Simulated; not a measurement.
A self-consistent single point of a (111) slab of KTaO3 (cut from a parent of space group no. 221; 15 atoms in the cell) with the unnamed code.

Computed with PBE, PAW files (plane waves; the unnamed code).

The change in words: vacuum of 4 angstrom (first run: 12 Å). Reference geometry:
```xyz
15
Lattice="5.6880 0.0000 0.0000 2.8440 4.9260 0.0000 0.0000 0.0000 17.7661" Properties=species:S:1:pos:R:3 pbc="T T T"
K      4.5255     1.4922     6.0000
K      4.5255     4.7762     8.3064
K      7.3695     3.1342    10.6129
Ta     7.3695     3.1342     7.1532
Ta     4.5255     1.4922     9.4596
Ta     4.5255     4.7762    11.7661
O      5.9475     3.9552     6.0000
O      3.1035     3.9552     6.0000
O      1.6815     1.4922     6.0000
O      3.1035     2.3132     8.3064
O      5.9475     2.3132     8.3064
O      7.3695     4.7762     8.3064
O      5.9475     0.6712    10.6129
O      3.1035     0.6712    10.6129
O      4.5255     3.1342    10.6129
```

Reference input (self-consistent single point, DFT, PBE, plane waves, PAW files): basis.ecutwfc = 30.9 Ry; kpoints.mp_grid.grid = 5 5 1; hamiltonian.xc = pbe; hamiltonian.pseudopotentials = {kind: paw} (the program's default PAW files); scf.occupations.method = gaussian; scf.occupations.width = 0.0037 Ry. This run's input differs from it in these lines:

Unnamed-code input:
```diff
@@ -5,19 +5,19 @@
     - [2.844016, 4.925979, 0.000000]
-    - [0.000000, 0.000000, 17.766100]
+    - [0.000000, 0.000000, 9.766094]
   atoms:
-    - { symbol: K, position: [0.644164, 0.302918, 0.337722] }
-    - { symbol: K, position: [0.310831, 0.969584, 0.467542] }
-    - { symbol: K, position: [0.977498, 0.636251, 0.597368] }
-    - { symbol: Ta, position: [0.977498, 0.636251, 0.402632] }
-    - { symbol: Ta, position: [0.644164, 0.302918, 0.532452] }
-    - { symbol: Ta, position: [0.310831, 0.969584, 0.662278] }
-    - { symbol: O, position: [0.644164, 0.802918, 0.337722] }
-    - { symbol: O, position: [0.144164, 0.802918, 0.337722] }
-    - { symbol: O, position: [0.144164, 0.302918, 0.337722] }
-    - { symbol: O, position: [0.310831, 0.469584, 0.467542] }
-    - { symbol: O, position: [0.810831, 0.469584, 0.467542] }
-    - { symbol: O, position: [0.810831, 0.969584, 0.467542] }
-    - { symbol: O, position: [0.977498, 0.136251, 0.597368] }
-    - { symbol: O, position: [0.477498, 0.136251, 0.597368] }
-    - { symbol: O, position: [0.477498, 0.636251, 0.597368] }
+    - { symbol: K, position: [0.644164, 0.302918, 0.204790] }
+    - { symbol: K, position: [0.310831, 0.969584, 0.440954] }
+    - { symbol: K, position: [0.977498, 0.636251, 0.677128] }
+    - { symbol: Ta, position: [0.977498, 0.636251, 0.322872] }
+    - { symbol: Ta, position: [0.644164, 0.302918, 0.559035] }
+    - { symbol: Ta, position: [0.310831, 0.969584, 0.795210] }
+    - { symbol: O, position: [0.644164, 0.802918, 0.204790] }
+    - { symbol: O, position: [0.144164, 0.802918, 0.204790] }
+    - { symbol: O, position: [0.144164, 0.302918, 0.204790] }
+    - { symbol: O, position: [0.310831, 0.469584, 0.440954] }
+    - { symbol: O, position: [0.810831, 0.469584, 0.440954] }
+    - { symbol: O, position: [0.810831, 0.969584, 0.440954] }
+    - { symbol: O, position: [0.977498, 0.136251, 0.677128] }
+    - { symbol: O, position: [0.477498, 0.136251, 0.677128] }
+    - { symbol: O, position: [0.477498, 0.636251, 0.677128] }
 basis:
```

Log, with long lists cut:

```
SCF iter   1: F=—  HF=-39527.762802 eV  |F-HF|=—  |Δ(HF+E_count)|=         —  Δρ=5.38e-2  dr2=1.13e1  ethr=3.10e-3  ⟨swp⟩=7.6  Hψ=1540  notcnv=0  defer=5
all-band conjugate gradients solve this SCF's bands
preconditioner: auto → LDOS
SCF iter   2: F=—  HF=-39525.715013 eV  |F-HF|=—  |Δ(HF+E_count)|=    2.05e0  Δρ=3.73e-2  dr2=6.91e0  ethr=3.10e-3  ⟨swp⟩=3.0  Hψ=800  notcnv=0  defer=39
   [... lines left out ...]
SCF iter   8: F=—  HF=-39524.632566 eV  |F-HF|=—  |Δ(HF+E_count)|=   1.08e-4  Δρ=1.45e-4  dr2=2.12e-4  ethr=1.25e-6  ⟨swp⟩=2.0  Hψ=381  notcnv=0  defer=33
SCF iter   9: F=—  HF=-39524.632587 eV  |F-HF|=—  |Δ(HF+E_count)|=   2.06e-5  Δρ=4.45e-5  dr2=8.37e-6  ethr=1.77e-7  ⟨swp⟩=1.8  Hψ=370  notcnv=0  defer=33
SCF iter  10: F=—  HF=-39524.632841 eV  |F-HF|=—  |Δ(HF+E_count)|=   2.54e-4  Δρ=1.62e-5  dr2=1.57e-6  ethr=6.97e-9  ⟨swp⟩=2.2  Hψ=657  notcnv=0  defer=33
SCF iter  11: F=-39524.632842 eV  HF=-39524.632842 eV  |F-HF|=1.10e-8  |Δ(HF+E_count)|=   2.05e-7  Δρ=4.50e-6  dr2=7.16e-8  ethr=8.33e-11  ⟨swp⟩=14.4  Hψ=2127  notcnv=0
SCF 1 converged in 11 iterations: F = -39524.632842 eV  dr2 = 7.16e-8
Free energy (F): -39524.632842 eV
Internal energy: -39524.620828 eV  (E = F + TS)
E sigma→0 (E₀):  -39524.626835 eV
Entropy (-TS):   -0.012014 eV (-0.801 meV/atom)
Fermi energy:    5.908910 eV
--- Forces (eV/Å), atoms counted from 1 ---
  atom   1  K     -0.00000000     0.00000000    -0.62748801
  atom   2  K     -0.00000000     0.00000000    -1.16784464
  atom   3  K     -0.00000000     0.00000000    -0.37025437
  atom   4  Ta    -0.00000000     0.00000000    -5.85973133
  atom   5  Ta    -0.00000000     0.00000000    -5.28414589
  atom   6  Ta    -0.00000000     0.00000000    -6.28536135
  atom   7  O      1.27289655    -0.73490734     0.79563657
  atom   8  O     -1.27289669    -0.73490708     0.79563657
   [... lines left out ...]
  atom  15  O      0.00000025     2.50399916     3.42811380
--- Stress (GPa, compression-positive) ---
       -0.781297       0.000000      -0.000000
        0.000000      -0.781297       0.000000
       -0.000000       0.000000      -6.579291
  P = ⅓ Tr σ = -2.7140 GPa (-27.140 kbar)
  The stress holds the Pulay correction. Without it, at fixed plane waves, as pw.x and ABINIT print it: P = -2.9363 GPa
```

The run converged in 11 iterations. Against the reference run the free energy falls by 46.7 meV/atom and the largest force goes from 7.818 to 6.285 eV/Å.

The starting cell comes from a database of computed structures (which also holds hypothetical and non-ambient phases and stackings), without a prior relaxation at this level. The slab is cut from that crystal, and its faces are unrelaxed. Its lattice was rescaled in the plane by a random factor within 2.5 % of one. Spin-orbit coupling is off. Spin polarisation is off. The two faces of this cut differ, and no dipole correction was used. Forces in this geometry exceed 1 eV/Å.
